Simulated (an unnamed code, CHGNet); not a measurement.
For tetragonal perovskite PbTiO₃, the machine-learned potential CHGNet 0.3.0 (trained on PBE and PBE+U data) gives:

```
Quantity                          Result
------------------------------  --------
lattice parameter a              3.802 Å
c axis length                    5.011 Å
elastic constant C11             125 GPa
elastic constant C44            23.9 GPa
Voigt–Reuss–Hill shear modulus  25.7 GPa
```

Task: What does r²SCAN (PAW; the unnamed code) give for the same quantities?

Result: 
- lattice constant a: 3.843 Å (goes up by 1.1 %)
- lattice parameter c: 4.484 Å (falls by 11 %)
- elastic constant C11: 219 GPa (grows by 75 %)
- elastic constant C44: 51.2 GPa (rises by 110 %)
- Voigt–Reuss–Hill shear modulus: 44.0 GPa (increases by 71 %)

For comparison: lattice constant a 3.88 Å (measured, 0 K, extrapolated to 0 K; as tabulated in Zhang et al. (2017), arXiv:1702.04817); lattice parameter c 4.155 Å (measured, 0 K, extrapolated to 0 K; as tabulated in Zhang et al. (2017), arXiv:1702.04817); elastic constant C11 237 GPa (measured, room temperature, not corrected to a static lattice; as tabulated in arXiv:0803.1729); elastic constant C44 69 GPa (measured, room temperature, not corrected to a static lattice; as tabulated in arXiv:0803.1729).

Changes are worked out from the printed values.

Unless a cell is named, each level is at its own relaxed cell (CHGNet 0.3.0 14.49, r²SCAN 13.24 Å³/atom).

Levels without +SOC leave out spin–orbit coupling, which shifts energies and cells of such heavy elements.

The unnamed code's density-functional and Hartree–Fock values are scalar-relativistic unless marked +SOC, with PAW data made under PBE.
